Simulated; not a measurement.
**H2O on the 1x1 (0001) surface of hcp Ti, one in a 2x2 cell, started at the site 'top Ti'**

The numbers are results of PBE (plane waves to 420 eV, PAW), not measurements.

Set-up: 19 atoms, 6.8 Å thick at the start under the adsorbate (thin: gaps and levels are the slab's own); mesh 6x6x1; 0.1 eV smearing; dipole correction on; 8 atoms held, the rest relaxed; no symmetry held; no spin, no spin-orbit, no U, no dispersion correction. At the end it is bonded to Ti. In PBE it is, or lies within 0.03 eV of, the lowest of the starts that converged.

```json
{
 "adsorption energy against H2O(g)": "-0.66 eV",
 "work_function_of_the_top_face": "3.37 eV",
 "change_of_the_work_function": "-1.03 eV",
 "change_of_the_step_from_the_bottom_to_the_top_vacuum_level_against_the_clean_slab": "-1.01 eV",
 "energy_released_by_relaxation": "0.38 eV",
 "height of the binding atom over the mean of the host atoms within 0.3 Å of the top one": "2.165 Å",
 "nearest_host_atoms_of_the_binding_atom": "Ti at 2.18 Å, Ti at 3.76 Å, Ti at 3.85 Å",
 "largest_move_of_a_host_atom": "0.40 Å",
 "cost": "about 16 core-minutes (a rough figure)"
}
```

A negative adsorption energy means that the adsorbate is more stable on the surface than in its reference.
